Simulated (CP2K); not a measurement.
Input and output of a self-consistent single point for a sheet of TiSe2 (3 atoms in the cell) (CP2K).

Computed with CP2K with PBE, GPW, DZVP-MOLOPT-PBE-GTH basis, GTH-PBE potentials (POTENTIAL_UZH).

The change in words: lattice scaled in the plane by 0.98. Reference geometry:
```
CELL_PARAMETERS angstrom
      3.61602     0.00000     0.00000
     -1.80801     3.13156     0.00000
      0.00000     0.00000    16.94002
ATOMIC_POSITIONS crystal
  Ti 0.01878 0.00239 0.49714
  Se 0.34352 0.64962 0.58734
  Se 0.63770 0.34799 0.41552
```

Reference input (self-consistent single point, DFT PBE, GPW, DZVP-MOLOPT-PBE-GTH basis, GTH-PBE potentials (POTENTIAL_UZH)): CUTOFF = 600 Ry; REL_CUTOFF = 50 Ry; SMEAR/METHOD = GAUSSIAN; SIGMA = 0.05 eV; KPOINTS/SCHEME = MONKHORST-PACK 6 6 1; GAMMA_CENTERED = T; XC_FUNCTIONAL = PBE; Ti/BASIS_SET = DZVP-MOLOPT-PBE-GTH-q12; Ti/POTENTIAL = GTH-PBE-q12; Se/BASIS_SET = DZVP-MOLOPT-PBE-GTH-q6; Se/POTENTIAL = GTH-PBE-q6; METHOD = GPW. This run's input differs from it in these lines:

```diff
@@ -63,4 +63,4 @@
     &CELL
-      A 3.61601700 0.00000000 0.00000000
-      B -1.80800900 3.13156300 0.00000000
+      A 3.54369700 0.00000000 0.00000000
+      B -1.77184900 3.06893200 0.00000000
       C 0.00000000 0.00000000 16.94002300
@@ -69,5 +69,5 @@
     &COORD
-      Ti       0.06359489     0.00749696     8.42161385
-      Se       0.06764270     2.03432282     9.94958699
-      Se       1.67677222     1.08974635     7.03883366
+      Ti       0.06232300     0.00734702     8.42161385
+      Se       0.06628984     1.99363654     9.94958699
+      Se       1.64323693     1.06795151     7.03883366
     &END COORD
```

The program printed (abridged):

```
 SCF WAVEFUNCTION OPTIMIZATION

  Step     Update method      Time    Convergence         Total energy    Change
     1 NoMix/Diag. 0.30E+00      -     0.83125184       -77.4241754820 -7.74E+01
     2 Broy./Diag. 0.30E+00      -     0.14632632       -77.6869398896 -2.63E-01
     3 Broy./Diag. 0.30E+00      -     0.09286872       -76.5669217101  1.12E+00
     4 Broy./Diag. 0.30E+00      -     0.06700962       -77.1369782356 -5.70E-01
     5 Broy./Diag. 0.30E+00      -     0.01738809       -76.9162759644  2.21E-01
     6 Broy./Diag. 0.30E+00      -     0.00370092       -77.0409277571 -1.25E-01
   [... 14 lines left out ...]
    21 Broy./Diag. 0.30E+00      -     0.00001247       -77.0350726058 -1.89E-06
    22 Broy./Diag. 0.30E+00      -     0.00000132       -77.0350579763  1.46E-05
    23 Broy./Diag. 0.30E+00      -     0.00000120       -77.0350536479  4.33E-06
    24 Broy./Diag. 0.30E+00      -     0.00000067       -77.0350546662 -1.02E-06
  *** SCF run converged in    24 steps ***

  Overlap energy of the core charge distribution:               0.00000000005598
  Self energy of the core charge distribution:               -146.41692247470849
  Core Hamiltonian energy:                                     36.07111207025338
  Hartree energy:                                              44.81648572032191
  Exchange-correlation energy:                                -11.50565456590636
  Smearing free energy correction:                             -0.00007541618668
  Fermi energy:                                                -0.04888209927979

  Total energy:                                               -77.03505466617311
  Total energy (extrapolated to sigma->0):                    -77.03501695807977

   [... lines left out ...]

 STRESS| Analytical stress tensor [bar]
 STRESS|                        x                   y                   z
 STRESS|      x        1.63969228689E+04   9.50683747195E+03  -1.81533456482E+04
 STRESS|      y        9.50683747195E+03   2.21603886155E+04   5.95105356136E+03
 STRESS|      z       -1.81533456482E+04   5.95105356136E+03   3.22664451536E+04
 STRESS| 1/3 Trace                                             2.36079188794E+04
```

The run converged in 24 iterations. Against the reference run the free energy rises by 19.1 meV/atom and the largest force goes from 1.639 to 2.161 eV/Å.

The starting cell was generated: these elements placed on a structure prototype, without a prior relaxation; it need not be a known phase or ordering of this composition. Its atoms were displaced at random. For this run, on top of that: lattice scaled in the plane by 0.98. Spin polarisation is off, so a magnetic state, if there is one, cannot be reached. Values carry the incompleteness of an atom-centred basis. Forces in this geometry exceed 1 eV/Å.

Cost on one core of a shared machine: roughly 40 s.
